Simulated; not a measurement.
In a free linear chain of In atoms, spin-degenerate bands cross the Fermi level 3 times between Γ and the zone edge.

Computed with PBE (plane waves to 420 eV, PAW). Mesh 1×1×50. No spin polarisation, so a magnetic state wasn't tested. Periodic along z alone, with about 11 Å of vacuum beside it. A hypothetical model. Only distortions within the start's symmetry and period were free. Pairing along the axis, which can open a gap, is among the distortions not tried. Values not marked SOC lack spin–orbit coupling.

Q: What are the conductance and the two-terminal resistance of a perfect, endless piece?

A: Each crossing on the half of the zone with k > 0 has a partner at −k, so it gives one mode in each direction. Counting spin there are 6 modes, each carrying e²/h = 38.74 μS. G = 6 × 38.74 = 232.4 μS and R = 1/G = 4.30 kΩ, whatever the length. Scattering by phonons, roughness and contacts can only raise R.
